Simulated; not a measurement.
Sc-slab (1×1) on GaN-ML (1×1), started at parallel, no shift (the planes next to the gap being N below and Sc above; facing atoms over hollows or bridges; GaN-ML a predicted or substrate-bound sheet, here free; layers strained to one cell); the local minimum reached from a spacing of 2.1 Å, and another start can end elsewhere

Method: PBE+D3(BJ) (plane waves to 420 eV, PAW). No spin polarisation and no spin–orbit coupling. Its k-point mesh 15×15×1, Fermi–Dirac width 0.05 eV. A dipole correction is on.

The gap between facing atomic planes comes out as 0.97 Å, the step of the vacuum level across the stack (top less bottom) is -0.40 eV and the in-plane strain of Sc-slab against the same thin slab relaxed alone is -1.0 %. The interaction energy, against the separate layers frozen in their shapes in the stack (not relaxed alone), comes out as -843.6 meV/Å². The end of the far start of the same cell comes out as spacing 3.39 Å, energy +197.4 meV/Å² against this one and the interaction energy without the D3 term at this geometry comes out as -811.3 meV/Å². The work functions of the lower and upper faces comes out as 3.99 and 3.58 eV and the estimate of the barrier from a rigid shift of the sheet's edges is withheld, since binding this strong or this close can mix the sheet's bands with the metal's. The Sc slab taken alone, frozen in this shape, has a work function of 3.84 eV on the face that met the GaN. The GaN sheet, flat at the start, has reacted rather than stayed a sheet: N has moved up to bond with the Sc, and the Ga–N bonds are stretched until broken. Frozen in this shape and taken alone it has no band gap in this run without spin polarisation (its broken bonds could carry moments, which would also change the interaction energy), so the Schottky–Mott rule gives no barrier here.

```xyz
6
Lattice="3.2070 0.0000 0.0000 -1.6035 2.7774 0.0000 0.0000 0.0000 28.7500" Properties=species:S:1:pos:R:3 pbc="T T T"
Ga     0.0000     1.8516     8.5714
N      1.6035     0.9258    10.3692
Sc     0.0000     1.8516    11.3387
Sc     1.6035     0.9258    14.2287
Sc     0.0000     1.8516    16.8364
Sc     1.6035     0.9258    19.3556
```
